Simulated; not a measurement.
# BeSe under a change: uniaxial strain ε_zz = −2.50 %

Consider BeSe in the zinc blende structure (space group F-43m, No. 216; a = 5.0816 Å). Axes: x, y, z lie along the cube axes.

The change: the cell is compressed by 2.50 % along z with no lateral relaxation; the atoms relax in the strained cell.

Calculations: LDA, no spin-orbit coupling. Γ-centred 11×11×11 mesh, Fermi–Dirac width 0.05 eV.

| quantity | base | changed | shift |
|---|---|---|---|
| volume per atom | 16.40 Å³ | 15.99 Å³ | -0.41 Å³ |
| shortest interatomic distance | 2.200 Å | 2.182 Å | -0.018 Å |
| energy relative to the base (free energy F) | 0 meV/atom | +4.5 meV/atom | +4.5 meV/atom |
| pressure (mean of the normal stresses, compression positive) | -0.01 GPa | 2.22 GPa | +2.224 GPa |
| band gap | 2.40 eV | 2.13 eV | -0.27 eV |
| gap character | – | indirect, Γ → M | – |
| smallest direct gap | 4.43 eV | 4.53 eV | +0.10 eV |
| electron mass | 0.83 mₑ along k, 0.26 mₑ across (at X) | 0.79 mₑ along k, 0.26 mₑ across (at M, the zinc blende X point along z) | – |
| valence-band top at Γ (three highest levels, from the VBM) | 0.00, 0.00, 0.00 eV | 0.00, -0.14, -0.14 eV | – |
| stress (xx, yy, zz, yz, xz, xy; compression positive) | – | (1.55, 1.55, 3.55, 0.00, 0.00, 0.00) GPa | – |

Final structure:

```xyz
2
Lattice="0.0000 2.5408 2.4773 2.5408 0.0000 2.4773 2.5408 2.5408 0.0000" Properties=species:S:1:pos:R:3 pbc="T T T"
Be     0.0000     0.0000     0.0000
Se     1.2704     1.2704     1.2386
```

Cost of the whole job for the changed cell (relaxation, final SCF and bands): around 13 core-seconds (rough).

Masses are band curvatures over ±0.01 Å⁻¹ around the edge. Along k means along the line from Γ to the band edge. Stability against distortions was not tested. k-point labels follow each cell's own Brillouin zone.
